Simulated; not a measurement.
## TaSi2 (1 0 0) on silicon (1 1 0) (film strained to the substrate, faces as cut)

A periodic stack without vacuum, TaSi2 (1 0 0) on silicon (1 1 0) (film strained to the substrate, faces as cut): substrate slab Si48, film Ta16Si28, surface cells [[-1, 2], [-1, -1]] and [[2, 0], [0, 1]], film strained by -1.4 and +1.5 %, faces Si/Si and Si/Si as cut (like faces can put a slab off its formula).

The start was prepared with a machine-learned potential, and the result is one local minimum, with the in-plane cell held and forces under 0.04 eV/Å; the film can end far from its bulk form.

These are PBE (plane waves to 420 eV, PAW) values and carry that method's errors. Spin–orbit coupling is left out; the runs are not spin-polarised; PBE gaps are too small against experiment. Its k-point mesh 3×4×1, Fermi–Dirac width 0.05 eV.

The interface area is 63.5 Å² and the period is 25.92 Å. The gaps between the outermost planes at the two interfaces comes out as 0.62 and 0.74 Å, the Si–Ta contacts across the interfaces within 1.22 times the sum of covalent radii is 20, mean 2.69 Å and the Si–Si contacts across the interfaces within 1.22 times the sum of covalent radii is 11, mean 2.51 Å. The hole barrier (PBE) comes out as 0.29 eV and the electron barrier (PBE) is 0.32 eV.

```
CELL_PARAMETERS angstrom
      9.47428     0.00194     0.07163
     -0.00001     6.69990    -0.07394
      2.28462    -2.93222    25.97421
ATOMIC_POSITIONS crystal
  Si 0.21879 0.26512 0.10062
  Si 0.54181 0.93311 0.10095
  Si 0.87863 0.60935 0.09819
  Si 0.29129 0.92376 0.09934
  Si 0.62962 0.60249 0.09322
  Si 0.97286 0.27718 0.09353
  Si 0.61030 0.51778 0.00148
  Si 0.96141 0.10029 0.00892
  Si 0.23429 0.71708 0.02412
  Si 0.53748 0.05401 0.02164
  Si 0.97609 0.70563 0.02006
  Si 0.37718 0.33227 0.03042
  Si 0.83927 0.67566 0.24767
  Si 0.17459 0.33810 0.24716
  Si 0.50897 0.00779 0.24589
  Si 0.92542 0.34141 0.24450
  Si 0.25837 0.00542 0.24575
  Si 0.59062 0.67393 0.24630
  Si 0.19022 0.79763 0.17326
  Si 0.52911 0.47335 0.16991
  Si 0.86362 0.13986 0.16837
  Si 0.27926 0.46955 0.17413
  Si 0.61202 0.14273 0.17193
  Si 0.94182 0.80716 0.17323
  Si 0.47134 0.07402 0.39389
  Si 0.79934 0.74777 0.39765
  Si 0.13510 0.41166 0.39407
  Si 0.55027 0.74310 0.39875
  Si 0.88554 0.41453 0.39474
  Si 0.22248 0.08078 0.39227
  Si 0.82213 0.21159 0.31970
  Si 0.15494 0.87510 0.31974
  Si 0.48813 0.54259 0.32211
  Si 0.90389 0.87898 0.32239
  Si 0.23875 0.54356 0.32066
  Si 0.57262 0.20852 0.32017
  Si 0.10444 0.51086 0.54323
  Si 0.42185 0.17111 0.54240
  Si 0.84359 0.86351 0.55601
  Si 0.17625 0.16219 0.53602
  Si 0.45244 0.66914 0.56881
  Si 0.84942 0.48397 0.54591
  Si 0.44770 0.61337 0.47529
  Si 0.78191 0.29155 0.47015
  Si 0.11425 0.94949 0.46454
  Si 0.53324 0.27854 0.46720
  Si 0.86588 0.95925 0.47100
  Si 0.20160 0.61934 0.46630
  Ta 0.56189 0.04889 0.70140
  Ta 0.06037 0.04220 0.70169
  Ta 0.46872 0.36042 0.62856
  Ta 0.96970 0.34518 0.62254
  Ta 0.69054 0.67463 0.62534
  Ta 0.20432 0.67264 0.62790
  Si 0.70606 0.36374 0.67512
  Si 0.20493 0.35832 0.67540
  Si 0.68269 0.72475 0.72918
  Si 0.18134 0.72319 0.72980
  Si 0.57778 0.99203 0.59289
  Si 0.06879 0.95628 0.59453
  Si 0.42391 0.39436 0.73080
  Si 0.92711 0.39213 0.72811
  Si 0.43118 0.71106 0.68124
  Si 0.93382 0.69596 0.67588
  Si 0.82233 0.02308 0.65287
  Si 0.32637 0.02118 0.64996
  Ta 0.26775 0.12431 0.86557
  Ta 0.76795 0.12043 0.86506
  Ta 0.16424 0.41731 0.78404
  Ta 0.66607 0.41721 0.78313
  Ta 0.41285 0.75308 0.78535
  Ta 0.91582 0.75055 0.78321
  Si 0.40375 0.44481 0.83888
  Si 0.90409 0.44588 0.83841
  Si 0.39486 0.80473 0.89288
  Si 0.89470 0.80439 0.89073
  Si 0.29799 0.07019 0.75386
  Si 0.79678 0.06975 0.75460
  Si 0.13015 0.47191 0.89232
  Si 0.62913 0.46057 0.88856
  Si 0.14739 0.77547 0.83871
  Si 0.64435 0.77489 0.83794
  Si 0.53146 0.09993 0.81329
  Si 0.03154 0.09765 0.81203
  Ta 0.86474 0.50073 0.94117
  Ta 0.37297 0.49655 0.94551
  Ta 0.12695 0.83055 0.94279
  Ta 0.63090 0.81733 0.94060
  Si 0.00476 0.15396 0.91170
  Si 0.50453 0.14439 0.91466
  Si 0.22047 0.18344 0.97030
  Si 0.74496 0.17677 0.97309
```
